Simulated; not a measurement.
A computed series for Cr2GaC: pressure series

Consider Cr2GaC (space group P6_3/mmc, No. 194; a = 2.832 Å, c = 12.383 Å; non-magnetic; a cell from a computed database, its experimental status unchecked).

Cell and atoms are relaxed at each pressure.

Method: Kohn–Sham DFT with the PBEsol functional, run with PAW and 420 eV plane waves, spin-orbit coupling left out.

Two rows of this table had their results exchanged by mistake.

```
pressure          volume per atom (Å³)  shortest distance (Å)  band gap
----------------  --------------------  ---------------------  --------
pressure −2 GPa                  10.86                  1.948      zero
pressure −1 GPa                  10.50                  1.935      zero
pressure 0.3 GPa                 10.73                  1.944      zero
pressure 0.7 GPa                 10.71                  1.943      zero
pressure 1.5 GPa                 10.67                  1.941      zero
pressure 3 GPa                   10.59                  1.939      zero
pressure 5 GPa                   10.80                  1.946      zero
pressure 7.5 GPa                 10.39                  1.930      zero
pressure 10 GPa                  10.28                  1.926      zero
```

Problem. Which two?

Solution. The rows for pressure −1 GPa and pressure 5 GPa: the volume has to fall steadily with pressure, so 10.80 Å³ belongs to pressure −1 GPa and 10.50 Å³ to pressure 5 GPa.

Load acts through the strain it causes; cell and atoms are relaxed under it. Whether these cells are dynamically stable was not tested. No other phases were tried under pressure. Starting moments died away, wholly or in part, for the base; another magnetic solution may exist. The final runs are not spin-polarised. Cr2GaC has a high density of states at the Fermi level and may be magnetic at this level.
